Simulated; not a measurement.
# CsPbCl3: stress against strain

CsPbCl3 (cubic perovskite, Pm-3m, 37.737 Å³/atom at rest) under an equal strain ε in the (001) plane with the normal axis free, as in a coherent film. PBE in a plane-wave DFT program (PAW, default set), 420 eV, 6×6×6 Γ-centred mesh, Fermi-Dirac smearing 0.05 eV; ions are relaxed within the symmetry of each cell. Stress is positive for a compressed cell.

Here s stands for strain and y for stress xx.

| strain (%) | stress xx (GPa) |
|---|---|
| -1.20 | 0.71 |
| -0.60 | 0.34 |
| 0.00 | 0.00 |
| 0.60 | -0.32 |
| 1.20 | -0.61 |
| 3.00 | ? |

Q: Fit y against s with a straight line, and predict the withheld value at s = 3.00.

A: Means: s 0, y 0.024. About the means, the sum of products is -1.9800 and the sum of squares of s is 3.6000; the slope is their ratio. Least squares gives y = 0.024 - 0.5500·s. Residuals (row less fit): 0.026, -0.014, -0.024, -0.014, 0.026; standard error 0.028 (degrees of freedom: 3). The slope gives the biaxial elastic modulus of this plane = 55 ± 1.5 GPa. At the withheld row, y = 0.024 - 0.5500 × 3.0 = -1.626 GPa. The calculation gives -1.36 GPa, 0.266 GPa above the prediction (12.9 % of the range of y in the table with this value filled in). The row lies outside the fitted rows, so this is an extrapolation. From the scatter of the fitted rows alone, a prediction at this place has a standard error of 0.053 GPa, so the miss is 5.0 times that.

One order more, fitted to all 11 runs of the series, follows each within 0.01, so the miss is the next term of a smooth law. The primitive cell can neither tilt nor turn polar against its symmetry, as such crystals can under strain. CsPbCl3 is here the ideal cubic form; the compound distorts at low or room temperature. Rows are the converged runs of the series near zero and its far end; series whose fitted rows scatter by over a few per cent of the range, as at a crossing or softening among them, aren't shown in this form. Most that stay on the fit to the last digits aren't either.
